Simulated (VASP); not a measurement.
**KMgF3: transverse stress against strain**

KMgF3 (cubic perovskite, Pm-3m, 13.231 Å³/atom and stress up to 0.05 GPa in the relaxed cell, cube axes along x, y and z) under a strain ε along a cube axis (axis z), the other axes held. PBE in VASP (plane waves, PAW), 600 eV, 8×8×8 Γ-centred mesh, Gaussian smearing 0.05 eV; ions are relaxed, or left where forces stay under 0.02 eV/Å, within the symmetry of each cell. Stress is positive for a compressed cell.

Here s stands for strain and y for stress xx.

```csv
strain (%),stress xx (GPa)
-3.00,?
-1.50,0.57
-1.00,0.36
-0.50,0.15
0.00,-0.05
0.50,-0.25
1.00,-0.44
1.50,-0.62
```

The 7 complete rows are fitted with a straight line, y against s. Means: s 0, y -0.040. About the means, the sum of products is -2.7850 and the sum of squares of s is 7.0000; the slope is their ratio. Least squares gives y = -0.040 - 0.3979·s. Residuals (row less fit): 0.013, 0.002, -0.009, -0.010, -0.011, -0.002, 0.017; standard error 0.012 (degrees of freedom: 5). The slope gives the elastic constant C12 = 39.8 ± 0.5 GPa (± standard error of the fit, which holds the terms cut off).

Task: What does the fit predict for y at s = -3.00, and how far is the calculated value from it?

Result: y = -0.040 - 0.3979 × (-3.0) = 1.154 GPa. The calculation gives 1.23 GPa, 0.076 GPa above the prediction (4.1 % of the range of y in the table). The row lies outside the fitted rows, so this is an extrapolation. From the scatter of the fitted rows alone, a prediction at this place has a standard error of 0.019 GPa, so the miss is 4.0 times that.

A polynomial of degree 2 through the 12 other runs of the series gives 1.23 there, so most of the miss is curvature that the fit leaves out. The primitive cell can neither tilt nor turn polar against its symmetry, as such crystals can under strain. Rows are the converged runs of the series near zero and its far end, less any whose ions stayed unrelaxed beside relaxed ones; series whose fitted rows scatter by over a few per cent of the range, as at a crossing or softening among them, aren't shown in this form. Most that stay on the fit to the last digits aren't either.
